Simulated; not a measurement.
# Antifluorite Na2Te

All values below come from LDA (PAW).

Run with plane-wave cutoff 520 eV, 8×8×8 k mesh, Fermi–Dirac smearing 0.01 eV, scalar-relativistic PAW data made under PBE.

Cell (relaxed at this level):

```xyz
3
Lattice="0.0000 3.5562 3.5562 3.5562 0.0000 3.5562 3.5562 3.5562 0.0000" Properties=species:S:1:pos:R:3 pbc="T T T"
Na     1.7781     1.7781     1.7781
Na     5.3343     5.3343     5.3343
Te     0.0000     0.0000     0.0000
```

```
Item       Result
--------  -------
band gap  2.06 eV
```

Note: the volume lies 8 % below that of the published cell.

Spin–orbit coupling is not included; with these elements it can move the gap by several tenths of an eV or more.

Static lattice: no zero-point or thermal effects.

Computing time: around 17 core-seconds (rough).
